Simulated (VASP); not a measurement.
**KTaO3: transverse stress against strain**

KTaO3 (cubic perovskite, Pm-3m, 12.761 Å³/atom and stress up to 0.19 GPa in the relaxed cell, cube axes along x, y and z) under an equal strain ε along x and y, with z held. r2SCAN in VASP (plane waves, PAW), 600 eV, 8×8×8 Γ-centred mesh, Gaussian smearing 0.05 eV; ions are relaxed, or left where forces stay under 0.02 eV/Å, within the symmetry of each cell. Stress is positive for a compressed cell.

Here s stands for strain and y for stress zz.

```csv
strain (%),stress zz (GPa)
-1.00,1.56
-0.50,0.67
0.00,-0.19
0.50,-1.01
1.00,-1.80
2.50,?
```

Problem. Fit y against s with a straight line, and predict the withheld value at s = 2.50.

Solution. Means: s 0, y -0.154. About the means, the sum of products is -4.2000 and the sum of squares of s is 2.5000; the slope is their ratio. Least squares gives y = -0.154 - 1.6800·s. Residuals (row less fit): 0.034, -0.016, -0.036, -0.016, 0.034; standard error 0.037 (degrees of freedom: 3). The slope gives the elastic constant 2C12 = 168 ± 2 GPa (± standard error of the fit, which holds the terms cut off). At the withheld row, y = -0.154 - 1.6800 × 2.5 = -4.354 GPa. The calculation gives -3.99 GPa, 0.364 GPa above the prediction (6.6 % of the range of y in the table). The row lies outside the fitted rows, so this is an extrapolation. From the scatter of the fitted rows alone, a prediction at this place has a standard error of 0.071 GPa, so the miss is 5.1 times that.

A polynomial of degree 2 through the 11 other runs of the series gives -3.98 there, so most of the miss is curvature that the fit leaves out. The primitive cell can neither tilt nor turn polar against its symmetry, as such crystals can under strain. Rows are the converged runs of the series near zero and its far end, less any whose ions stayed unrelaxed beside relaxed ones; series whose fitted rows scatter by over a few per cent of the range, as at a crossing or softening among them, aren't shown in this form. Most that stay on the fit to the last digits aren't either.
